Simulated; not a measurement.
Consider a (10-10) superlattice of 4 layers of BN and 4 of BeO (both in the wurtzite type), in-plane lattice that of BN; the cell holds B8N8Be8O8 (BN held in this type, which need not be the stable form). Offsets are the edge of BeO less that of BN.

Calculation: PBE (plane waves to 420 eV, PAW). Scalar-relativistic, without spin–orbit coupling; PBE gaps are too small against experiment. Its k-point mesh 9×6×2, Fermi–Dirac width 0.01 eV.

### Question
Predict its period, gap and band alignment.

### Answer
```
Property                                                                                          Value
----------------------------------------------------------------------  -------------------------------
period                                                                                          18.52 Å
in-plane lattice vector                                                                         2.555 Å
strain of bulk BeO held on this lattice, in plane and along the normal  -5.80 and -4.09 %, then +2.57 %
PBE gap of the superlattice over the mesh and listed points off it                              5.72 eV
valence offset, BeO less BN (PBE)                                                              -2.33 eV
conduction offset, BeO less BN (PBE)                                                           +0.38 eV
alignment (PBE)                                                                     type I (straddling)
```
